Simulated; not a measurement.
Base system: NaI in the rock salt structure (space group Fm-3m, No. 225; a = 6.5290 Å). Axes: x, y, z lie along the cube axes.

Level of theory: PBE, PAW, 420 eV (no spin-orbit coupling).

Strains are applied to the cell and any free atomic positions relax; under biaxial strain the out-of-plane vector relaxes too.

One change was made to it. Results:

| quantity | base | after |
|---|---|---|
| pressure (mean of the normal stresses, compression positive) | 0.00 GPa | -0.35 GPa |
| gap character | direct at Γ | direct at Γ |
| electron mass | 0.27 mₑ (at Γ) | 0.28 mₑ (at Γ) |

Problem. Which change produced these results?
A. isotropic strain +3.13 %
B. strain tensor (xx, yy, zz, yz, xz, xy) = (+1.15, +0.16, +1.18, −1.06, +0.35, −0.71) %
C. tensor shear ε_yz = +0.77 %
D. biaxial strain −1.24 %, plane normal [001], relaxed out of plane
E. isotropic strain +5.36 %

Solution. B, strain tensor (xx, yy, zz, yz, xz, xy) = (+1.15, +0.16, +1.18, −1.06, +0.35, −0.71) %. For comparison, the electron mass in the other runs: isotropic strain +3.13 % gives 0.29 mₑ (at Γ); tensor shear ε_yz = +0.77 % gives 0.27 mₑ (at Γ); isotropic strain +5.36 % gives 0.30 mₑ (at Γ); biaxial strain −1.24 %, plane normal [001], relaxed out of plane gives 0.27 mₑ (at Γ).

Spin-orbit coupling, missing from the scalar runs, can matter with I. Effective masses come from finite differences of ±0.01 Å⁻¹. No phonon test of stability was made. k-point labels follow each cell's own Brillouin zone.
